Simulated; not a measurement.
## MgO, response to strain

Take MgO in the rock salt structure (space group Fm-3m, No. 225) as the base.

```
MgO
1.0
    0.00000     2.12687     2.12687
    2.12687     0.00000     2.12687
    2.12687     2.12687     0.00000
Mg O
1 1
Cartesian
  0.00000   0.00000   0.00000
  2.12687   2.12687   2.12687
```

Cartesian axes are those of the cell as printed.

Strains are applied to the cell and any free atomic positions relax.

All numbers come from PBE, spin-orbit coupling left out.

Notes on the quantities. energy relative to the base: free energy F; pressure: mean of the normal stresses, compression positive.

```
case                         band gap  energy relative to the base  pressure
---------------------------  --------  ---------------------------  --------
base                          4.46 eV                   0 meV/atom  0.01 GPa
tensor shear ε_xy = +1.43 %   4.35 eV                            …  0.05 GPa
tensor shear ε_xy = +1.71 %   4.32 eV                +5.0 meV/atom  0.06 GPa
tensor shear ε_xy = +1.14 %   4.37 eV                +2.2 meV/atom  0.03 GPa
tensor shear ε_xy = +0.29 %   4.44 eV                +0.2 meV/atom  0.01 GPa
tensor shear ε_xy = +0.57 %   4.42 eV                            …  0.01 GPa
tensor shear ε_xy = +0.86 %   4.39 eV                +1.3 meV/atom  0.02 GPa
```

Problem. What belongs in the blanks?

Solution. 
- tensor shear ε_xy = +1.43 %, energy relative to the base: +3.5 meV/atom
- tensor shear ε_xy = +0.57 %, energy relative to the base: +0.6 meV/atom

No phonon test of stability was made.
